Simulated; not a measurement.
A structure of Al 12R (hcch) (a stacking that need not occur in nature) off equilibrium:

```xyz
12
Lattice="2.8577 0.0000 0.0000 -1.4289 2.4749 0.0000 0.0000 0.0000 27.9999" Properties=species:S:1:pos:R:3 pbc="T T T"
Al     0.0000     0.0000     0.0000
Al     0.0000     3.2998     2.3333
Al     0.0000     1.6499     4.6667
Al     0.0000     0.0000     7.0000
Al     0.0000     1.6499     9.3333
Al     0.0000     0.0000    11.6666
Al     0.0000     3.2998    13.9999
Al     0.0000     1.6499    16.3333
Al     0.0000     3.2998    18.6666
Al     0.0000     1.6499    20.9999
Al     0.0000     0.0000    23.3332
Al     0.0000     3.2998    25.6666
```

Calculation: PBE (plane waves to 420 eV, PAW). Scalar-relativistic, without spin–orbit coupling. Its k-point mesh 27×27×4, Fermi–Dirac width 0.1 eV.

**Question.** What forces act on the atoms (eV/Å, in the order given), and what is the pressure?

**Answer.** 
| atom | Fx | Fy | Fz |
|---|---|---|---|
| Al1 | 0.000 | 0.000 | 0.054 |
| Al2 | 0.000 | 0.000 | 0.053 |
| Al3 | 0.000 | 0.000 | -0.053 |
| Al4 | 0.000 | 0.000 | -0.054 |
| Al5 | 0.000 | 0.000 | 0.054 |
| Al6 | 0.000 | 0.000 | 0.053 |
| Al7 | 0.000 | 0.000 | -0.053 |
| Al8 | 0.000 | 0.000 | -0.054 |
| Al9 | 0.000 | 0.000 | 0.054 |
| Al10 | 0.000 | 0.000 | 0.053 |
| Al11 | 0.000 | 0.000 | -0.053 |
| Al12 | 0.000 | 0.000 | -0.054 |

Pressure: 0.40 GPa.
